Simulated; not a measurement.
## Mn3GaN in the anti-perovskite structure (space group Pm-3m, No. 221; ferromagnetic)

Space group Pm-3m (No. 221); a = 3.7225 Å, b = 3.7225 Å, c = 3.7225 Å, α = 90.00°, β = 90.00°, γ = 90.00°

```
atom  site  symmetry       x       y       z
----  ----  --------  ------  ------  ------
Mn      3c    4/mm.m  0.0000  0.5000  0.5000
Ga      1a      m-3m  0.0000  0.0000  0.0000
N       1b      m-3m  0.5000  0.5000  0.5000
```

Computed with PBEsol (plane waves to 420 eV, PAW, no spin-orbit coupling). Settings: 13×13×13 k-points, 0.05 eV Fermi–Dirac smearing.

| Quantity | Result |
|---|---|
| Volume per atom | 10.32 Å³ |
| Density | 8.00 g/cm³ |
| Band gap | zero |
| Magnetic state | ferromagnetic |
| Total energy | -3146.000 eV/atom (σ→0; compares only within this code and set-up) |

The magnetic state is the one reached from the starting moments; the real material's order can differ, and small cells can't hold many antiferromagnetic ones. Stability against distortions was not tested.

The program is an electronic-structure code.
